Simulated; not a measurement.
Start from HfN in the rock salt structure (space group Fm-3m, No. 225; a = 4.548 Å). Axes: x, y, z lie along the cube axes.

Structures relaxed with PBE, PAW, 420 eV (scalar-relativistic without spin-orbit coupling).

Base:

Simulated powder pattern, Mo Kα, λ = 0.71073 Å (kinematic, ideal powder, no thermal factors, no anomalous dispersion; the 14 strongest lines at most, above 2 %, up to 2θ = 40°):

```json
[
 {"2θ (°)": "15.56", "I/Imax (%)": "100", "hkl": "(111)"},
 {"2θ (°)": "17.98", "I/Imax (%)": "70", "hkl": "(200)"},
 {"2θ (°)": "25.54", "I/Imax (%)": "53", "hkl": "(220)"},
 {"2θ (°)": "30.04", "I/Imax (%)": "53", "hkl": "(311)"},
 {"2θ (°)": "31.41", "I/Imax (%)": "19", "hkl": "(222)"},
 {"2θ (°)": "36.43", "I/Imax (%)": "8.8", "hkl": "(400)"},
 {"2θ (°)": "39.83", "I/Imax (%)": "22", "hkl": "(331)"}
]
```

After one change:

Simulated powder pattern, Mo Kα, λ = 0.71073 Å (kinematic, ideal powder, no thermal factors, no anomalous dispersion; the 14 strongest lines at most, above 2 %, up to 2θ = 40°):

```csv
2θ (°),I/Imax (%)
15.50,100
17.86,47
18.03,23
25.36,18
25.48,35
29.85,36
30.07,17
31.29,19
36.16,6.0
36.54,2.9
39.56,7.3
39.73,14
```

Q: Which of these changes matches the shifts?
(A) isotropic strain −3.36 %
(B) uniaxial strain ε_xx = −0.76 %
(C) biaxial strain +0.70 %, plane normal [001], relaxed out of plane
(D) uniaxial strain ε_zz = −1.49 %

A: C, biaxial strain +0.70 %, plane normal [001], relaxed out of plane. Its volume per atom is 11.89 Å³ against 11.76 Å³, and its space group is I4/mmm (No. 139).

Whether these cells are dynamically stable was not tested. The final runs are not spin-polarised. An odd electron count without spin: HfN.
